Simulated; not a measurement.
PtS: response to strain

The parent structure is PtS (space group P4_2/mmc, No. 131; a = 3.475 Å, c = 6.067 Å).

Strains are applied to the cell and any free atomic positions relax.

Level of theory: plane-wave PAW DFT at the PBEsol level (unnamed code 420 eV), no spin-orbit coupling.

Notes on the quantities. energy relative to the base: free energy F.

```csv
isotropic strain (%),energy relative to the base (meV/atom)
-3,83.4
-2.4,52.1
-1.8,?
-1.2,12.4
-0.6,3.0
0,0.0
```

Fit ΔE = Aε² + Bε³ (ε in %) to the rows shown and predict the withheld row.

Least squares on the printed values gives A = 8.16 and B = -0.37 meV/atom (largest residual 0.0 meV/atom); this predicts 28.6 meV/atom, and the run gives 28.6 meV/atom, in agreement.

Stability against distortions was not tested.
